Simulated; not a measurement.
A stack in vacuum: GaSe (1×1) on SnS2 (1×1), started at antiparallel, shifted by (1/3,2/3) (SnS2 octahedral (1T); facing atoms over hollows or bridges; layers strained to one cell).

Values marked by level come from PBE+D3(BJ) (plane waves to 420 eV, PAW); PBE (plane waves to 420 eV, PAW); r2SCAN (plane waves to 500 eV, PAW); PBE+D3(BJ) with spin-orbit coupling (plane waves to 420 eV, PAW); HSE06 (plane waves to 420 eV, PAW). Geometries and values that name no level are of the first. Values not marked SOC have no spin–orbit coupling. Its k-point mesh 9×9×1, Fermi–Dirac width 0.01 eV. HSE06 ran on meshes of its own (9×9×1); its edges and gaps are taken over the mesh and over extra points off it, mostly where PBE has its edges. A dipole correction is on.

Predict its spacing, binding, gap and band alignment.


```
Property                                                                                                                                    Result
---------------------------------------------------------------------------------------------------  ---------------------------------------------
gap between facing atomic planes                                                                                                            3.01 Å
step of the vacuum level across the stack (top less bottom)                                                                               -0.11 eV
in-plane strain of GaSe against the same sheet relaxed alone                                                                                -2.8 %
interaction energy of the frozen layers                                                                                               -19.7 meV/Å²
interaction energy without the D3 term at this geometry                                                                                +4.5 meV/Å²
interaction energy at r2SCAN, without a dispersion term, at this geometry                                                              -1.1 meV/Å²
r2SCAN gap over the mesh and listed points off it                                                                                          1.01 eV
spacing and interaction energy when relaxed at plain PBE (a flat surface, so the spacing is loose)                           4.2 Å and -0.6 meV/Å²
PBE gap over the mesh and listed points off it                                                       0.75 eV, indirect (lowest direct gap 1.75 eV)
valence and conduction edges under the vacuum level of the lower face                                                             5.94 and 5.19 eV
HSE06 gap at the same geometry                                                                                                             1.46 eV
PBE+SOC gap at the same geometry                                                                                                           0.70 eV
valence and conduction offsets, upper less lower, from the shift of the potential inside the sheets                             +0.76 and +1.69 eV
pair of offsets from the separate layers' vacuum levels                                                                         +0.87 and +1.80 eV
alignment                                                                                                                      type II (staggered)
```
